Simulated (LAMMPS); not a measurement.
Pressure dependence of Ti (hcp) at 1160 K, from the crystal.

Method: classical MD, pair style meam/spline, file Ti.meam.spline; code LAMMPS.

| P (GPa) | state | volume | coordination number |
|---|---|---|---|
| 0 | crystal; no diffusion seen in 30 ps | 18.187 ± 0.001 Å³/atom | 12.1 (counted to 3.62 Å) |
| 2 | crystal; no diffusion seen in 30 ps | 17.7594 ± 0.0008 Å³/atom | 12.1 (counted to 3.58 Å) |
| 5 | crystal; no diffusion seen in 30 ps | 17.2145 ± 0.0007 Å³/atom | 12.1 (counted to 3.54 Å) |

Caution: in nature this polymorph isn't the stable one over the whole range of temperature at this pressure, and short runs keep a crystal in its starting form.

Caution (rows 2; 5): a run this short can hold a crystal over, or a liquid under, the potential's own melting point, which these runs don't give.

Estimate the isothermal bulk modulus at zero pressure. A parabola P(ln V) through the three points gives −dP/d ln V = 79 GPa at zero pressure.

States go by the mean squared displacement: a species diffuses where it passes 1.5 Å², still rises and gives D over 1e-6 cm²/s; a crystal has left its structure where atoms lie 0.35 Å off their sites on average or a cubic box changes its shape by 3 %, or the axial ratios of another lie 8 % off the starting cell's, which the potential's own relaxation can also do.

The ± values are statistical; the model's systematic error is not in them.
